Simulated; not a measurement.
A set of related cells and their N–Ga–N angle.

Cell A: a slab of GaN (wurtzite, P6₃mc) cut along (0001), 6 atoms, hexagonal cell of 3.20 Å (8.9 Å²), symmetry P3m1 within 0.02 Å, 5.9 Å thick under 16 Å of vacuum, in-plane vectors held at the crystal's; planes from bottom to top: H | N | Ga | N | Ga | H, its two faces unlike (dipole correction applied); added, foreign or displaced atoms, above the top plane and below the bottom plane: H bound to 1 N at 1.03 Å; H bound to 1 Ga at 1.55 Å; spin state with PBE: run without spin, k-point mesh 11×11×1.
```
CELL_PARAMETERS angstrom
      3.19677     0.00000     0.00000
     -1.59839     2.76849     0.00000
      0.00000     0.00000    21.83709
ATOMIC_POSITIONS crystal
  H  0.33333 0.66667 0.36403
  N  0.33333 0.66667 0.41098
  Ga 0.66667 0.33333 0.44389
  N  0.66667 0.33333 0.52980
  Ga 0.33333 0.66667 0.56533
  H  0.33333 0.66667 0.63629
```

Cell B: GaN (wurtzite, P6₃mc), 4 atoms in the cell, the relaxed perfect crystal repeated, atoms not moved again, k-point mesh 11×11×6 on the run's own vectors.

Computed with an electronic-structure code (plane waves, PAW), its PAW set soft_1. Each column's cells are at rest at that level; cells on a host keep its relaxed lattice. The structures are the rest points that the relaxations reached, not proven lowest. The meshes named are those of the closing points. Atoms count as bonded under 1.18 times the sum of their covalent radii (1.35 for H and a metal); two metal atoms count in their first shell alone, and not where both have two or more other neighbours (but for close pairs of Ga, In, Hg or Tl). Mean, with the range where angles differ.

Values (°):

| system | PBE+D3(BJ) |
|---|---|
| A | 108.3 (105.9 to 111.3) |
| B | 109.5 (109.2 to 109.8) |

With PBE+D3(BJ) the value of B exceeds that of A by 1.2°.

The program is a quantum-chemistry and plane-wave code.
